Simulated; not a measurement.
# (C)1/(BN)5 zinc blende (110) superlattice on C

A (110) superlattice of 1 layers of C and 5 of BN (both in the zinc blende type), in-plane lattice that of C; the cell holds C2B5N5.

Calculation: PBE (plane waves to 420 eV, PAW). Spin–orbit coupling is left out; PBE gaps are too small against experiment. Its k-point mesh 9×7×3, Fermi–Dirac width 0.01 eV.

* **period**: 7.72 Å
* **in-plane lattice vector**: 2.525 Å
* **strain of bulk BN held on this lattice, in plane and along the normal**: -1.47 %, then +0.34 %
* **PBE gap of the superlattice over the mesh and listed points off it**: 3.97 eV

```
CELL_PARAMETERS angstrom
      2.52547     0.00000     0.00000
      0.00000     3.57155     0.00000
      0.00000     0.00000     7.71619
ATOMIC_POSITIONS crystal
  C  0.00000 0.99273 0.00000
  C  0.50000 0.23057 0.00000
  B  0.50000 0.49585 0.16592
  N  0.00000 0.75161 0.16410
  B  0.00000 0.00613 0.33295
  N  0.50000 0.25567 0.33474
  B  0.50000 0.50380 0.50000
  N  0.00000 0.75438 0.50000
  B  0.00000 0.00613 0.66705
  N  0.50000 0.25567 0.66526
  B  0.50000 0.49585 0.83408
  N  0.00000 0.75161 0.83590
```
